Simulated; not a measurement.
## A computed series for Ge: alloy series

Start from Ge in the diamond structure (space group Fd-3m, No. 227).

```yaml
crystal:
  lattice:
    - [0.00000, 2.88084, 2.88084]
    - [2.88084, 0.00000, 2.88084]
    - [2.88084, 2.88084, 0.00000]
  atoms:
    - { symbol: Ge, position: [0.50000, 0.50000, 0.50000] }
    - { symbol: Ge, position: [0.75000, 0.75000, 0.75000] }
```

The other end (x = 1) is Cd in the diamond structure (space group Fd-3m, No. 227; a hypothetical phase, not in the database extracts checked): 37.48 Å³/atom, gap zero; this end may not be an ambient phase.

Cd replaces a fraction x of Ge; each row is one arrangement (x, atoms in the cell, starting space group or random), fully relaxed.

All numbers come from plane-wave PAW DFT at the PBE level (unnamed code 420 eV), no spin-orbit coupling.

Notes on the quantities. mixing energy: to 0.01 eV only: unlike meshes or grids; against an end that may be hypothetical; deviation of the volume from the linear: Vegard-type) interpolation.

| change | mixing energy | deviation of the volume from the linear | shortest interatomic distance |
|---|---|---|---|
| base | – | – | 2.495 Å |
| x(Cd) = 0.25, 4 atoms, P-4m2 | +0.10 eV/atom | -4.1 % | 2.457 Å |
| x(Cd) = 0.5, 6 atoms, P3m1 | +0.08 eV/atom | -20.2 % | 2.540 Å |
| x(Cd) = 0.625, 8 atoms, R3m | 0.00 eV/atom | -24.7 % | 2.650 Å |
| x(Cd) = 0.833, 6 atoms, Imm2 | -0.16 eV/atom | -27.7 % | 2.701 Å |

Each cell is one ordered arrangement of few atoms, which overstates ordering effects compared with a random alloy. Stability against distortions was not tested. The final runs are not spin-polarised. Under x(Cd) = 0.25, 4 atoms, P-4m2, x(Cd) = 0.5, 6 atoms, P3m1 and x(Cd) = 0.625, 8 atoms, R3m and more the cell changed shape so far that it is another structure. The zero or small gap of Ge can change with the level of theory.
